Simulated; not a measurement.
A 96-atom cell of S on the O site in polar orthorhombic ZrO2, charge 0, off equilibrium (a step of a relaxation). The numbers are results of PBE, PAW (plane waves to 420 eV), not measurements. 2×2×2 shifted k-points, no spin polarisation. The relaxation began from host sites, with small random moves.

```
96
Lattice="10.648 0.000 0.000 0.000 10.196 0.000 0.000 0.000 10.256" Properties=species:S:1:pos:R:3 pbc="T T T"
Zr     0.170     1.416     1.222
Zr     2.643     1.430     3.946
Zr     2.832     3.744     1.330
Zr     5.161     3.749     3.895
S      0.748     0.383     3.183
O      1.210     2.746     0.069
O      1.501     2.696     2.612
O      1.975     0.332     0.543
O      3.384     4.758     3.153
O      3.863     2.369     0.063
O      4.162     2.372     2.644
O      4.599     4.762     0.581
Zr     0.185     1.330     6.489
Zr     2.510     1.350     9.016
Zr     2.826     3.747     6.462
Zr     5.165     3.738     9.022
O      0.718     0.335     8.279
O      1.201     2.693     5.165
O      1.465     2.727     7.754
O      1.983     0.354     5.754
O      3.385     4.772     8.279
O      3.895     2.405     5.223
O      4.123     2.367     7.750
O      4.593     4.773     5.715
Zr     0.154     6.458     1.331
Zr     2.503     6.459     3.894
Zr     2.791     8.837     1.338
Zr     5.170     8.842     3.885
O      0.725     5.424     3.144
O      1.206     7.823     0.063
O      1.420     7.827     2.610
O      1.933     5.426     0.587
O      3.422     9.898     3.149
O      3.866     7.465     0.060
O      4.113     7.470     2.626
O      4.604     9.860     0.579
Zr     0.169     6.448     6.462
Zr     2.502     6.450     9.027
Zr     2.837     8.835     6.455
Zr     5.154     8.842     9.025
O      0.724     5.429     8.271
O      1.254     7.803     5.179
O      1.451     7.825     7.747
O      1.934     5.426     5.709
O      3.386     9.867     8.270
O      3.873     7.471     5.183
O      4.117     7.475     7.752
O      4.600     9.864     5.708
Zr     5.491     1.345     1.324
Zr     7.831     1.396     3.879
Zr     8.150     3.748     1.327
Zr    10.518     3.738     3.915
O      6.057     0.327     3.145
O      6.524     2.726     0.051
O      6.784     2.729     2.611
O      7.266     0.330     0.591
O      8.706     4.776     3.143
O      9.176     2.387     0.042
O      9.482     2.402     2.620
O      9.921     4.769     0.585
Zr     5.491     1.347     6.461
Zr     7.827     1.352     9.020
Zr     8.149     3.741     6.459
Zr    10.474     3.744     9.029
O      6.044     0.332     8.285
O      6.519     2.725     5.184
O      6.778     2.726     7.747
O      7.265     0.334     5.713
O      8.711     4.770     8.280
O      9.170     2.409     5.157
O      9.442     2.366     7.745
O      9.935     4.769     5.716
Zr     5.488     6.451     1.325
Zr     7.825     6.447     3.889
Zr     8.149     8.845     1.341
Zr    10.420     8.711     3.981
O      6.039     5.435     3.146
O      6.532     7.827     0.059
O      6.782     7.827     2.613
O      7.264     5.436     0.583
O      8.736     9.883     3.178
O      9.190     7.479     0.049
O      9.416     7.493     2.601
O      9.946     9.899     0.568
Zr     5.490     6.453     6.462
Zr     7.822     6.460     9.020
Zr     8.146     8.836     6.455
Zr    10.480     8.843     9.023
O      6.040     5.433     8.278
O      6.524     7.818     5.186
O      6.788     7.823     7.749
O      7.260     5.425     5.709
O      8.706     9.858     8.279
O      9.167     7.452     5.208
O      9.441     7.474     7.741
O      9.945     9.893     5.707
```

Problem. Which atoms (counted from 1) feel the largest forces, and how much energy is released by the end of this relaxation?

Solution. 
| atom | Fx | Fy | Fz | size (eV/Å) |
|---|---|---|---|---|
| Zr76 | -0.89 | -1.90 | 0.09 | 2.10 |
| Zr1 | -0.97 | 0.87 | -1.62 | 2.08 |
| Zr2 | 1.45 | 0.46 | 0.10 | 1.52 |
| S5 | -0.82 | -0.80 | 0.85 | 1.43 |
| O7 | 0.41 | 1.09 | -0.28 | 1.19 |
| O96 | -0.51 | -0.72 | 0.49 | 1.01 |
Relaxation lowers the energy by 1.25 eV.
